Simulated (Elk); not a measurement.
**Elk run on Zr₂HC (P3m1, 4 atoms in the cell): self-consistent single point**

Method: PBEsol, all-electron FP-LAPW, Elk's shipped species files, default APW+lo basis (Elk 10.2.4).

Input:

```
tasks
  0

xctype
  22

rmtscf
  0.91

swidth
  0.00367493

maxscl
  100

scale
  1.889726125

avec
    3.3419100247   -0.0000000057    0.0000000000
   -1.6709550074    2.8941789815    0.0000000000
    0.0000000000    0.0000000000    5.4651000000

sppath
  './'

atoms
  3
  'Zr.in'
  2
  0.0000000000  0.0000000000  0.7657700000    0.0 0.0 0.0
  0.3333333333  0.6666666667  0.2347300000    0.0 0.0 0.0
  'H.in'
  1
  0.0000000000  0.0000000000  0.3876800000    0.0 0.0 0.0
  'C.in'
  1
  0.6666666667  0.3333333333  0.9958200000    0.0 0.0 0.0

ngridk
  13 13 7
```

Log, with long lists cut:

```
│ Elk code version 10.2.4 │

All units are atomic (Hartree, Bohr, etc.)

│ Ground-state run starting from atomic densities │

Lattice vectors :
   6.315294681     -0.1077143891E-07   0.000000000
  -3.157647331       5.469205632       0.000000000
   0.000000000       0.000000000       10.32754225

Unit cell volume      :    356.7096450
Brillouin zone volume :   0.6953840944

Muffin-tin inner radius fraction :   0.1000000000E-01

Nuclei treated as point charges

Species :    1 (Zr)
 parameters loaded from : Zr.in
 name : zirconium
 nuclear charge    :   -40.00000000
 electronic charge :    40.00000000
 atomic mass :    166291.1791
 muffin-tin radius :    2.366000000
 number of radial points in muffin-tin :    597
 atomic positions (lattice), magnetic fields (Cartesian) :
   1 :   0.00000000  0.00000000  0.37809000    0.00000000  0.00000000  0.00000000
   2 :   0.33333333  0.66666667  0.84705000    0.00000000  0.00000000  0.00000000

Species :    2 (H)
 parameters loaded from : H.in
 name : hydrogen
 nuclear charge    :   -1.000000000
 electronic charge :    1.000000000
 atomic mass :    1837.362219
 muffin-tin radius :    1.274000000
 number of radial points in muffin-tin :    197
 atomic positions (lattice), magnetic fields (Cartesian) :
   1 :   0.00000000  0.00000000  0.00000000    0.00000000  0.00000000  0.00000000

Species :    3 (C)
 parameters loaded from : C.in
 name : carbon
 nuclear charge    :   -6.000000000
 electronic charge :    6.000000000
 atomic mass :    21894.16672
 muffin-tin radius :    1.638000000
 number of radial points in muffin-tin :    297
 atomic positions (lattice), magnetic fields (Cartesian) :
   1 :   0.66666667  0.33333333  0.60814000    0.00000000  0.00000000  0.00000000

Total number of atoms per unit cell :    4

Spin treatment :
 spin-unpolarised

Number of Bravais lattice symmetries :   24
Number of crystal symmetries         :    6
Crystal has no inversion symmetry
   [... lines left out ...]
Maximum |G| for potential and density :    12.00000000
 potential will be trimmed for |G| > 2 gkmax
Constant for pseudocharge density :    7
Radial integration step length :    4

G-vector grid sizes :     25    25    40
Number of G-vectors :    10395

Maximum angular momentum used for
 APW functions                      :    8
 outer part of muffin-tin           :    6
 inner part of muffin-tin           :    1

Total nuclear charge    :   -87.00000000
Total core charge       :    58.00000000
Total valence charge    :    29.00000000
Total excess charge     :    0.000000000
Total electronic charge :    87.00000000

Effective Wigner radius, rₛ :   0.9928927285

Number of empty states         :   16
Total number of valence states :   31
Total number of core states    :   58

Total number of local-orbitals :   35

Exchange-correlation functional :     22     0     0
 PBEsol, Phys. Rev. Lett. 100, 136406 (2008)
 gradient requirement :    1
 generalised gradient approximation (GGA)

Smearing type :    3
 Fermi-Dirac
Smearing width :   0.3674930000E-02
Effective electronic temperature (K) :    1160.451112

Mixing type :    3
 Broyden mixing, J. Phys. A: Math. Gen. 17, L317 (1984)

Kohn-Sham potential initialised from atomic data
│ Self-consistent loop started │
│ Loop number : 1 │
 total energy                :     -7233.23315926
│ Loop number : 2 │
 total energy                :     -7233.36426941
RMS change in Kohn-Sham potential (target) :    177.8488048     (  0.1000000000E-05)
Absolute change in total energy (target)   :   0.1311101471     (  0.1000000000E-03)
│ Loop number : 3 │
 total energy                :     -7234.12623425
RMS change in Kohn-Sham potential (target) :    82.87783557     (  0.1000000000E-05)
Absolute change in total energy (target)   :   0.7947423750     (  0.1000000000E-03)
│ Loop number : 4 │
 total energy                :     -7234.89618289
RMS change in Kohn-Sham potential (target) :    64.23903429     (  0.1000000000E-05)
Absolute change in total energy (target)   :   0.9686342411     (  0.1000000000E-03)
│ Loop number : 5 │
 total energy                :     -7234.59631659
RMS change in Kohn-Sham potential (target) :    24.27152861     (  0.1000000000E-05)
Absolute change in total energy (target)   :   0.5770773994E-01 (  0.1000000000E-03)
   [... lines left out ...]
Absolute change in total energy (target)   :   0.4891484241E-04 (  0.1000000000E-03)
│ Loop number : 20 │
 total energy                :     -7233.09742426
RMS change in Kohn-Sham potential (target) :   0.4684623634E-04 (  0.1000000000E-05)
Absolute change in total energy (target)   :   0.1495739980E-04 (  0.1000000000E-03)
│ Loop number : 21 │
 total energy                :     -7233.09742188
RMS change in Kohn-Sham potential (target) :   0.1381123871E-04 (  0.1000000000E-05)
Absolute change in total energy (target)   :   0.6127913366E-05 (  0.1000000000E-03)
│ Loop number : 22 │
 total energy                :     -7233.09742232
RMS change in Kohn-Sham potential (target) :   0.9730602146E-05 (  0.1000000000E-05)
Absolute change in total energy (target)   :   0.1082316885E-05 (  0.1000000000E-03)
│ Loop number : 23 │
 total energy                :     -7233.09742122
RMS change in Kohn-Sham potential (target) :   0.9489857125E-06 (  0.1000000000E-05)
Absolute change in total energy (target)   :   0.1371749022E-05 (  0.1000000000E-03)
Convergence targets achieved

│ Loop number : 24 │

Energies :
 Fermi                       :     0.362932854203
 sum of eigenvalues          :     -4273.94450325
 electron kinetic            :      7471.19489355
 core electron kinetic       :      7327.04947410
 Coulomb                     :     -14474.0240088
 Coulomb potential           :     -11442.9002557
 nuclear-nuclear             :     -723.734798370
 electron-nuclear            :     -16057.6781651
 Hartree                     :      2307.38895470
 Madelung                    :     -8752.57388094
 xc potential                :     -302.239141057
 exchange                    :     -225.365866325
 correlation                 :     -4.89930231194
 electron entropic           :    -0.313745296786E-02
 total energy                :     -7233.09742135

Density of states at Fermi energy :    73.87407953
 (states/Hartree/unit cell)

Estimated indirect band gap :   0.4970575636E-03
 from k-point    129 to k-point    170
Estimated direct band gap   :   0.1252491757E-01
 at k-point    140

Charges :
 core                        :    58.00000000
 valence                     :    29.00000000
 interstitial                :    6.640203648
 muffin-tins (core leakage)
  species :    1 (Zr)
   atom    1                 :    37.42252732     (  0.1519608449E-04)
   atom    2                 :    37.43265111     (  0.1519870528E-04)
  species :    2 (H)
   atom    1                 :   0.7354964787     (   0.000000000    )
  species :    3 (C)
   atom    1                 :    4.769121452     (  0.1552984485E-04)
 total in muffin-tins        :    80.35979635
 total calculated charge     :    87.00572356
 total charge                :    87.00000000
 error                       :   0.5723555626E-02

│ Self-consistent loop stopped │
```

The run converged in 24 iterations. The count includes the last loop, which Elk runs after its targets are met.

The starting cell comes from a database of computed structures (which also holds hypothetical and non-ambient phases and stackings), without a prior relaxation at this level. Values depend on the basis (sphere radii, cutoffs, local orbitals), which need not be converged. The log's line on a gap gives a spacing of levels on this mesh, which the program prints for metals too.

Cost on one core of a shared machine: roughly 6 min.
